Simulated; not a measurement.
Consider KZnF3 in the cubic perovskite structure (space group Pm-3m, No. 221).

```xyz
5
Lattice="4.1275 0.0000 0.0000 0.0000 4.1275 0.0000 0.0000 0.0000 4.1275" Properties=species:S:1:pos:R:3 pbc="T T T"
K      0.0000     0.0000     0.0000
Zn     2.0637     2.0637     2.0637
F      2.0637     0.0000     2.0637
F      0.0000     2.0637     2.0637
F      2.0637     2.0637     0.0000
```

Cartesian axes are those of the cell as printed.

Calculations: PBE, without spin-orbit coupling.

Strains are applied to the cell and any free atomic positions relax; under biaxial strain the out-of-plane vector relaxes too.

One change was made to it. Results:

| quantity | base | after |
|---|---|---|
| pressure (mean of the normal stresses, compression positive) | 0.01 GPa | 2.94 GPa |
| energy relative to the base (free energy F) | 0 meV/atom | +11 meV/atom |
| band gap | 3.71 eV | 3.65 eV |
| smallest direct gap | 5.22 eV | 5.44 eV |

Name the change that was made.
(A) biaxial strain −2.40 %, plane normal [001], relaxed out of plane
(B) biaxial strain −0.60 %, plane normal [001], relaxed out of plane
(C) biaxial strain −3.00 %, plane normal [001], relaxed out of plane

C, biaxial strain −3.00 %, plane normal [001], relaxed out of plane. For comparison, the energy relative to the base in the other runs: biaxial strain −0.60 %, plane normal [001], relaxed out of plane gives +0.4 meV/atom; biaxial strain −2.40 %, plane normal [001], relaxed out of plane gives +6.9 meV/atom.

No phonon test of stability was made. Many cubic perovskites are stable only at high temperature; tilts and polar distortions were not tested.
